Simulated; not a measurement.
Take SnO$_{2}$ in the rutile structure (space group P4_2/mnm, No. 136; a = 4.769 Å, c = 3.212 Å) as the base.

Modification: Ti takes the place of Sn on all its sites, then cell and atoms are relaxed.

Levels (PAW): PBEsol (420 eV, no spin-orbit coupling); PBEsol+SOC (420 eV, noncollinear with spin-orbit coupling).

The geometry is relaxed with PBEsol.

```
Item                                          Value
----------------------------  ---------------------
PBEsol valence-band top at Γ  0.00, -0.45, -0.45 eV
PBEsol band gap                             1.87 eV
PBEsol pressure                            0.00 GPa
```

### Question
How does going to PBEsol+SOC change the valence-band top at Γ, band gap and pressure?

### Answer
The valence-band top at Γ (three highest Kramers pairs, from the VBM) changes from 0.00, -0.45, -0.45 eV to 0.00, -0.44, -0.46 eV; the band gap stays 1.87 eV; the pressure stays 0.00 GPa.

Single points use the geometry relaxed with PBEsol. Differences between runs with and without spin-orbit coupling are approximate. No phonon test of stability was made. The runs without spin-orbit coupling are not spin-polarised.
